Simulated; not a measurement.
Start from V$_{3}$Si in the A15 (Cr3Si type) structure (space group Pm-3n, No. 223; a = 4.7012 Å). Axes: x, y, z lie along the cube axes.

Level of theory: PBE, no SOC.

For the base:

The pressure is 0.0 GPa, the shortest interatomic distance is 2.351 Å and the band gap is zero.

The change: the symmetric strain tensor [-0.0099 -0.0011 0.0028; -0.0011 0.0011 0.0096; 0.0028 0.0096 0.0001]; the atoms relax in the strained cell.

How does this affect the pressure, largest internal atomic displacement, shortest interatomic distance, energy relative to the base and band gap?

The pressure (mean of the normal stresses, compression positive) goes from zero to 1.8 GPa; the largest internal atomic displacement is 0.022 Å; the shortest interatomic distance shrinks by 0.0262 Å, from 2.351 Å to 2.324 Å; the energy increases by 2.1 meV/atom; the band gap is still zero.

Without a gap, meshes like the base's 10×10×10 leave anisotropic stresses uncertain by several tenths of a GPa, and small strain energies with them. Stability against distortions was not tested. Starting moments died away, wholly or in part, for the base; another magnetic solution may exist. All final runs are without spin polarisation.
